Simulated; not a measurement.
## Amorphous Si24O51La2

It comes from a melt-quench run on a machine-learned potential (CHGNet), relaxed afterwards by DFT. O atoms were pushed apart under 1.9 Å during the dynamics, to hinder bonds among them. The hot cell started wider than the set density and was brought back towards it in steps. It is the lowest in DFT energy of 2 quenches. It is a model cell: composition and starting density were chosen by hand, and all elements were melted together. No dispersion term was used.

Methods: PBE, scalar-relativistic without spin-orbit coupling; r2SCAN, scalar-relativistic without spin-orbit coupling; HSE06, scalar-relativistic without spin-orbit coupling. Geometry, pressure, stress and energy are those of the PBE run. Its sampling: a 2×2×2 Γ-centred mesh; Fermi-Dirac width 0.02 eV; no spin polarisation. Other functionals are single points at the zone centre (r2SCAN at 500 eV; exact exchange cut at the cell's faces), also without spin polarisation. At PBE the levels at both edges of the gap are localised (band-tail or defect states), and the nearest spread-out levels lie 6.5 eV apart at the zone centre.

```json
{
 "number_of_atoms_in_the_cell": "77",
 "Density (held, not predicted)": "2.51 g/cm³",
 "volume_per_atom": "15.19 Å³",
 "Pressure on a 2×2×2 Γ-centred mesh": "0.51 GPa",
 "Largest force and stress component on that mesh (the relaxation ran on the zone centre alone)": "0.02 eV/Å and 0.5 GPa",
 "Energy relative to alpha cristobalite + hexagonal La2O3 (lowest mix at this level among the phases computed, not always the ambient ones)": "0.072 eV/atom",
 "Gap between localised states on a 2×2×2 Γ-centred mesh (PBE)": "4.60 eV",
 "Gap between localised states at the zone centre (PBE)": "4.60 eV",
 "Gap between localised states at the zone centre (r2SCAN)": "5.22 eV",
 "Gap between localised states at the zone centre (HSE06)": "6.42 eV"
}
```

Bonds are counted up to Si-Si 2.60 Å, Si-O 1.90 Å, Si-La 3.20 Å, O-O 1.58 Å, O-La 3.00 Å, La-La 3.96 Å. Two cations that share two anions don't count as bonded, nor two that share one unless they lie closer than Si-Si 2.38 Å, Si-La 3.11 Å, La-La 3.85 Å.

| Property | Value |
|---|---|
| Mean coordination of Si by anions | 4.00 (24 with 4) |
| Mean coordination of O | 2.08 (47 with 2, 4 with 3) |
| Mean coordination of La by anions | 5.00 (1 with 4, 1 with 6) |
| Mean Si-O bond | 1.635 Å (spread 0.021 Å, 96 counted) |
| Mean O-La bond | 2.456 Å (spread 0.274 Å, 10 counted) |

Its density started from a set value of 2.51 g/cm³. The simulated quench (nominally 400 K/ps over its main leg) is rapid and tends to freeze in more defects than a deposited or slowly cooled glass has. A cell of this size samples the disorder only roughly. The volume was held where the preparation left it and the shape relaxed, at a PBE pressure of 0.5 GPa. Stress components on the final sampling reach 0.5 GPa.
